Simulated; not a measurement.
Given:

```
CELL_PARAMETERS angstrom
      4.49510     0.00000     0.00000
      0.00000     4.49510     0.00000
      2.24755    -2.24755     3.22349
ATOMIC_POSITIONS crystal
  Mg 0.75000 0.75000 0.50000
  Mg 0.25000 0.25000 0.50000
  Ge 0.00000 0.00000 0.00000
```

No spin polarisation.

Method: PBE, PAW, 420 eV (no SOC). Settings: 9×9×9 k-points, 0.05 eV Fermi–Dirac smearing.

### Question
Predict the electron mass, smallest direct gap and pressure.

### Answer
- Electron mass = 0.55 mₑ along k, 0.19 mₑ across (at X)
- Smallest direct gap = 1.01 eV
- Pressure (mean of the normal stresses, compression positive) = 8.3 kbar

The cells carry an imposed strain or load. Effective masses come from finite differences of ±0.01 Å⁻¹. Along k means along the line from Γ to the band edge. Stability against distortions was not tested. The cell was made from Mg₂Ge in the anti-fluorite structure (space group Fm-3m, No. 225) by this change: biaxial strain −1.00 %, plane normal [001], relaxed out of plane. The zero or small gap of Mg2Ge can change with the level of theory.
